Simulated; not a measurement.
Consider AlN in the zinc blende structure (space group F-43m, No. 216; a = 4.403 Å).

Structures relaxed with PBE, spin-orbit coupling left out.

Base:

Simulated powder pattern, Co Kα, λ = 1.79026 Å (kinematic, ideal powder, no thermal factors, no anomalous dispersion; the 10 strongest lines at most, above 2 %, up to 2θ = 90°):

| 2θ (°) | I/Imax (%) | hkl |
|---|---|---|
| 41.23 | 100 | (111) |
| 47.98 | 11 | (200) |
| 70.20 | 49 | (220) |
| 84.79 | 35 | (311) |
| 89.53 | 3.8 | (222) |

Perturbation: an isotropic linear strain of +1.50 %; the atoms relax in the strained cell.

Task: Predict the new powder pattern.

Result: 
Simulated powder pattern, Co Kα, λ = 1.79026 Å (kinematic, ideal powder, no thermal factors, no anomalous dispersion; the 10 strongest lines at most, above 2 %, up to 2θ = 90°):

| 2θ (°) | I/Imax (%) | hkl |
|---|---|---|
| 40.60 | 100 | (111) |
| 47.23 | 11 | (200) |
| 69.01 | 49 | (220) |
| 83.25 | 35 | (311) |
| 87.87 | 3.8 | (222) |

The indices refer to the base's conventional cell; one index is shown for lines that coincide.

No phonon test of stability was made. This is not the structure that AlN has at room temperature and ambient pressure.
